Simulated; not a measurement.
Si under load (space group I4_1/amd), the program with r2SCAN with spin-orbit coupling, rigid bands. Condition of this run: uniaxial stress along [001] of -1.8 GPa (compression positive) (the target of the relaxation). Band gap 0.65 eV, N_c = 1.94e19 cm⁻³ and N_v = 1.01e19 cm⁻³ at 300 K, conductivity masses along z (a = (0.00, 2.71, 2.76) Å; b = (2.71, 0.00, 2.76) Å; c = (2.71, 2.71, 0.00) Å) of 0.210 mₑ (electrons) and 0.322 mₑ (holes). Take k_BT = 0.02585 eV.

Problem. What built-in voltage has an abrupt junction with N_A = 1e16 and N_D = 1e18 cm⁻³, all dopants ionised?

Solution. V_bi = E_g/e − (k_BT/e) ln(N_c N_v/(N_A N_D)) = 0.65 − 0.02585 × 9.88 = 0.39 V, for the computed gap.

Problem. A film of it is 5 nm thick, with its normal along the direction named. Estimate the confinement energies in an infinite well.

Solution. ħ²π²/(2m t²) = 0.376 eV·nm²/(m/mₑ × t²) gives 71.6 meV for electrons and 46.7 meV for holes, so the gap would widen to about 0.77 eV. Finite barriers and nonparabolic bands lower this, and among valleys or bands with the same edge energy the heaviest mass along the normal sets the lowest level, not this average. The load splits the edges, so a heavier valley that it has raised need not come lowest.

Problem. Find the intrinsic carrier density and the intrinsic Fermi level.

Solution. n_i = √(N_c N_v) exp(−E_g/2k_BT) = 1.40e19 × exp(−12.57) = 4.9e13 cm⁻³. The level lies (k_BT/2) ln(N_v/N_c) = -8 meV from mid-gap (positive towards the conduction band). Each 0.1 eV added to the gap lowers n_i by a factor of 6.9.

Rigid bands with the computed gap; masses take one relaxation time for all states. Geometry: cell and atoms relaxed with PBEsol.
